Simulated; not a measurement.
Output of an unnamed-code run (abridged):

```
WARN the atoms were moved onto the symmetric positions of the space group found under crystal.symmetry.tolerance 1.0e-5 (fractional …
WARN dft: RAYON_NUM_THREADS=1 ignored (pool sized by the plan → 1); use --threads N
Pseudopotentials: kind: paw
Pseudopotential: Cd, paw, valence charge 20
Pseudopotential: F, paw, valence charge 7
Crystal: 9 atoms, lattice volume = 272.056 Å³
Basis set: ecut = 420 eV, 5317 PW (Γ), exchange–correlation on 54×54×300 points (8 copies of the dense FFT grid, shifted against one another)
Bands: 62, of which v1, the nominal top of the filled ones, is band 51 counted from 1 (50 counted from 0)
Symmetry: 12 space group operations
Space group: P-3m1 (ITA 164), of the structure as read, at distance tolerance 6.5e-5 Å
k-points: 8 of 49
PAW frozen core: Cd, regenerated for the run's functional, and the local potential with it
PAW frozen core: F, regenerated for the run's functional, and the local potential with it
Initial density: superposition of atomic densities (neutral atoms: chi_scale 0, normalization atom), corrected by the library's trained network
Initial wavefunctions: pseudopotential atomic-orbital guess
Eigensolver: davidson
Functional: x = pbesol(κ = 0.804, μ = 0.12345679012345678), c = pbesol(β = 0.046)
SCF iter   1: F=—  HF=-29357.049893 eV  |F-HF|=—  |Δ(HF+E_count)|=         —  Δρ=1.05e-2  dr2=1.93e-1  ethr=1.77e-3  ⟨swp⟩=8.0  Hψ=2250  notcnv=0  defer=2
all-band conjugate gradients solve this SCF's bands
preconditioner: auto → Resta (q_TF=auto, 2.317 Å⁻¹)
SCF iter   2: F=—  HF=-29356.997529 eV  |F-HF|=—  |Δ(HF+E_count)|=   5.24e-2  Δρ=2.74e-3  dr2=9.99e-3  ethr=1.89e-4  ⟨swp⟩=2.2  Hψ=956  notcnv=0  defer=22
SCF iter   3: F=—  HF=-29356.995211 eV  |F-HF|=—  |Δ(HF+E_count)|=   2.32e-3  Δρ=7.04e-4  dr2=1.18e-3  ethr=9.80e-6  ⟨swp⟩=2.0  Hψ=838  notcnv=0  defer=22
SCF iter   4: F=—  HF=-29356.995345 eV  |F-HF|=—  |Δ(HF+E_count)|=   1.34e-4  Δρ=2.98e-4  dr2=1.75e-4  ethr=1.16e-6  ⟨swp⟩=2.9  Hψ=712  notcnv=0  defer=22
SCF iter   5: F=—  HF=-29356.995432 eV  |F-HF|=—  |Δ(HF+E_count)|=   8.68e-5  Δρ=1.32e-4  dr2=3.13e-5  ethr=1.71e-7  ⟨swp⟩=3.4  Hψ=858  notcnv=0  defer=22
SCF iter   6: F=—  HF=-29356.995479 eV  |F-HF|=—  |Δ(HF+E_count)|=   4.70e-5  Δρ=3.27e-5  dr2=2.52e-6  ethr=3.06e-8  ⟨swp⟩=2.0  Hψ=803  notcnv=0  defer=22
SCF iter   7: F=—  HF=-29356.995485 eV  |F-HF|=—  |Δ(HF+E_count)|=   6.36e-6  Δρ=1.53e-5  dr2=4.84e-7  ethr=2.47e-9  ⟨swp⟩=2.0  Hψ=838  notcnv=0  defer=22
SCF iter   8: F=-29356.995485 eV  HF=-29356.995485 eV  |F-HF|=2.12e-8  |Δ(HF+E_count)|=   6.01e-8  Δρ=6.32e-6  dr2=8.13e-8  ethr=9.80e-11  ⟨swp⟩=14.6  Hψ=2441  notcnv=0
SCF 1 converged in 8 iterations: F = -29356.995485 eV  dr2 = 8.13e-8
SCF converged after 8 iterations
Free energy (F): -29356.995485 eV
Harris-Foulkes:  -29356.995485 eV  (|F-HF|=2.12e-8)
Internal energy: -29356.995485 eV  (E = F + TS)
E sigma→0 (E₀):  -29356.995485 eV
Fermi energy:    -0.334239 eV
--- Per-component energies (eV) ---
  E_band       = -2289.681201
  E_kinetic    = 2747.190787
  E_local      = -106225.231993  (includes V_loc(G=0)·N_el)
  E_nonlocal   = 563.408357
  E_hartree    = 51958.734804
  E_xc         = -991.941408
  E_vxc        = -1263.305025  (∫ρ·V_xc dr)
  E_paw        = -13212.927010  (= ΣΔE_a)
  E_vpaw       = -2029.208509  (= ΣTr[D̂ρ^β])
  E_aug_tail   = 0.012164  (compensation charges beyond the density's cutoff)
  E_ewald      = 35802.478278
  E_core_change = 1.280535  (= ΣΔE_core)
  E_smearing   = -0.000000  (= −TS)
  E_closure    = -0.000000  (closes the sum)
  Σ components = -29356.995485   (vs F -29356.995485, Δ=0.00e0)
--- Forces (eV/Å), atoms counted from 1 ---
  atom   1  Cd     0.00000000    -0.00000000     0.01888601
  atom   2  Cd    -0.00000000    -0.00000000     0.00000000
  atom   3  Cd     0.00000000     0.00000000    -0.01888601
  atom   4  F     -0.00000000    -0.00000000    -0.05791322
  atom   5  F      0.00000000     0.00000000    -0.02012191
  atom   6  F      0.00000000    -0.00000000     0.00405721
  atom   7  F     -0.00000000     0.00000000    -0.00405721
  atom   8  F      0.00000000    -0.00000000     0.02012191
  atom   9  F      0.00000000     0.00000000     0.05791322
  max |Σ_I F_I| component: 1.39e-17 eV/Å
--- Stress (GPa, compression-positive) ---
       -1.825988       0.000000      -0.000000
        0.000000      -1.825988       0.000000
        0.000000       0.000000       0.247189
  P = ⅓ Tr σ = -1.1349 GPa (-11.349 kbar)
  The stress holds the Pulay correction. Without it, at fixed plane waves, as pw.x and ABINIT print it: P = -1.4404 GPa
--- Band table (eV; the first three rows and the last of 8) ---
  k-point 0: bands = ["-100.3674", "-100.3674", "-100.1513", "-61.5574", "-61.5574", "-61.4693", "-61.4693", "-61.4693", "-61.4693", "-61.2898", "-61.2875", "-61.2875", "-22.5733", "-22.3239", "-22.0425", "-21.6957", "-21.3678", "-21.3481", [...]
  k-point 1: bands = ["-100.3674", "-100.3674", "-100.1512", "-61.5573", "-61.5573", "-61.4697", "-61.4697", "-61.4694", "-61.4694", "-61.2898", "-61.2879", "-61.2876", "-22.5198", "-22.2895", "-22.0262", "-21.7202", "-21.3892", "-21.3759", [...]
  k-point 2: bands = ["-100.3674", "-100.3674", "-100.1512", "-61.5572", "-61.5572", "-61.4705", "-61.4705", "-61.4696", "-61.4696", "-61.2897", "-61.2888", "-61.2878", "-22.3806", "-22.2064", "-21.9992", "-21.7963", "-21.4346", "-21.4310", [...]
  k-point 7: bands = ["-100.3673", "-100.3673", "-100.1512", "-61.5572", "-61.5572", "-61.4709", "-61.4709", "-61.4704", "-61.4704", "-61.2896", "-61.2892", "-61.2887", "-22.1331", "-22.0799", "-22.0264", "-21.9758", "-21.4705", "-21.4704", [...]
```

The structure:

```xyz
9
Lattice="3.7999 0.0000 0.0000 1.8999 3.2908 0.0000 0.0000 0.0000 21.7565" Properties=species:S:1:pos:R:3 pbc="T T T"
Cd     0.0000     0.0000     7.7756
Cd     1.8999     1.0969    10.8782
Cd     3.7999     2.1939    13.9808
F      3.7999     2.1939     7.0000
F      1.8999     1.0969     8.5513
F      0.0000     0.0000    10.1026
F      3.7999     2.1939    11.6539
F      1.8999     1.0969    13.2052
F      0.0000     0.0000    14.7565
```

**Question.** What input produced this log?

**Answer.** Other spellings and defaults could give the same log, and not every line can be read from it. The input that was run (DFT, PBEsol, plane waves, default PAW files made with PBE):

Unnamed-code input:
```yaml
crystal:
  lattice:
    - [3.799872, 0.000000, 0.000000]
    - [1.899936, 3.290785, 0.000000]
    - [0.000000, 0.000000, 21.756501]
  atoms:
    - { symbol: Cd, position: [0.000000, 0.000000, 0.357392] }
    - { symbol: Cd, position: [0.333333, 0.333333, 0.499998] }
    - { symbol: Cd, position: [0.666667, 0.666667, 0.642604] }
    - { symbol: F, position: [0.666667, 0.666667, 0.321743] }
    - { symbol: F, position: [0.333333, 0.333333, 0.393046] }
    - { symbol: F, position: [0.000000, 0.000000, 0.464348] }
    - { symbol: F, position: [0.666667, 0.666667, 0.535652] }
    - { symbol: F, position: [0.333333, 0.333333, 0.606954] }
    - { symbol: F, position: [0.000000, 0.000000, 0.678257] }
basis:
  ecutwfc: 420.0 eV
kpoints:
  mp_grid: { grid: [7, 7, 1] }
hamiltonian:
  xc: pbesol
  pseudopotentials: { kind: paw }
scf:
  occupations: { method: fermi_dirac, width: 0.02 eV }
output:
  forces: true
  eigenvalues: true
  stress: true
```

The starting cell has typed, rounded lattice constants, without a prior relaxation at this level. The slab is cut from that crystal, and its faces are unrelaxed. Its lattice was rescaled by up to half a per cent. Spin polarisation is off, though cut faces can carry moments; a gap of a slab can lie between surface states.

The unnamed code is a first-principles code.
